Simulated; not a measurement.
This input is the reference run, PbSe in the rock salt structure (space group Fm-3m, No. 225), computed with PBE, no spin-orbit coupling, earlier PAW set:

Input:
```yaml
crystal:
  lattice:
    - [0, 3.1088281366, 3.1088281366]
    - [3.1088281366, 0, 3.1088281366]
    - [3.1088281366, 3.1088281366, 0]
  atoms:
    - { symbol: Se, position: [0, 0, 0] }
    - { symbol: Pb, position: [0.5, 0.5, 0.5] }
basis: { ecutwfc: 420, ecutrho_ratio: 4, xc_grid: 2, fft_grid_basis: typed }
kpoints: { mp_grid: { grid: [9, 9, 9] } }
hamiltonian:
  xc: pbe
  dispersion: none
  pseudopotentials: { paw: { folder: ./paw }, kind: paw }
scf: { occupations: { method: fermi_dirac, width: 0.05 }, convergence: { dr2_threshold: 0.0000000002 } }
output: { forces: true, stress: true }
checkpoint: { write: state.ck, write_every: 1000 }
```

Q: Write the input for this change: a free-standing slab of 1 layer (2 atoms, 2 a layer) is cut normal to the z axis, with 15 Å of vacuum and the in-plane cell held at bulk; forces were under the threshold from the start, so the atoms kept their bulk positions.

A: 
Input:
```yaml
crystal:
  lattice:
    - [4.3965469139, 0, 0]
    - [0, 4.3965469139, 0]
    - [0, 0, 15]
  atoms:
    - { symbol: Se, position: [0.25, -0.25, 0.5] }
    - { symbol: Pb, position: [0.75, 0.25, 0.5] }
basis: { ecutwfc: 420, ecutrho_ratio: 4, xc_grid: 2, fft_grid_basis: typed }
kpoints: { mp_grid: { grid: [8, 8, 1] } }
hamiltonian:
  xc: pbe
  dispersion: none
  pseudopotentials: { paw: { folder: ./paw }, kind: paw }
scf: { occupations: { method: fermi_dirac, width: 0.05 }, convergence: { dr2_threshold: 0.0000000002 } }
relax: { f_tol: 0.01, max_steps: 50 }
output: { forces: true, stress: true }
checkpoint: { write: state.ck, write_every: 1000 }
```
This is the input that was run; other choices of cell and start would serve too.

Whether these cells are dynamically stable was not tested.
